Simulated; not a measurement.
Functionals compared on the (101) surface of rutile RuO2 in its 1x1 cell (cut with top plane 2 O, bottom plane 2 O), outermost plane spacing 0.78 Å in the ideal cut, in the program (plane waves, PAW). The structure was relaxed with PBE; the other rows are single points on it, each with its references at the same level. Cutoff 420 eV (500 eV for r2SCAN).

Model: 30-atom slab, O20Ru10, 11.8 Å thick at the start, 8x7x1 mesh, Fermi-Dirac 0.1 eV, dipole correction, all atoms relaxed; symmetry of the start imposed; no spin, no spin-orbit, no U. These notes are the PBE run's.

```csv
functional,surface energy (J/m²),work function of the top face (eV),rough cost of the single point
PBE,1.22,5.17,–
LDA,[?],[?],around 2.8 core-minutes (rough)
PBEsol,1.47,5.24,around 2.7 core-minutes (rough)
RPBE,0.96,5.01,very roughly 2.5 core-minutes
r2SCAN,1.53,5.32,around 5 core-minutes (rough)
```

Task: Complete the blanks.

Result: 
- LDA, surface energy (J/m²): 1.73
- LDA, work function of the top face (eV): 5.56

The program is a code for electronic structure.
